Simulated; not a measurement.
The parent structure is ZnO in the wurtzite structure (space group P6_3mc, No. 186; a = 3.230 Å, c = 5.215 Å). Axes: x lies along a and z along c of the hexagonal cell.

The values are results of PBEsol, without spin-orbit coupling, not measurements.

Free-standing slabs (4 atom(s) a layer) normal to the y axis with 15 Å of vacuum; in-plane cell held at bulk.

One change was made to it. Results:

The valence-band top at Γ (three highest levels, from the VBM) changes from 0.00, 0.00, -0.10 eV to 0.00, -0.30, -0.30 eV; the band gap rises by 0.583 eV to 1.29 eV.

Q: Which of these changes matches the shifts?
(A) 1 layer
(B) 2 layers
(C) 4 layers
(D) 3 layers

A: B, 2 layers. For comparison, the band gap in the other runs: 3 layers gives 1.00 eV; 4 layers gives 0.88 eV; 1 layer gives 1.76 eV.

No phonon test of stability was made.
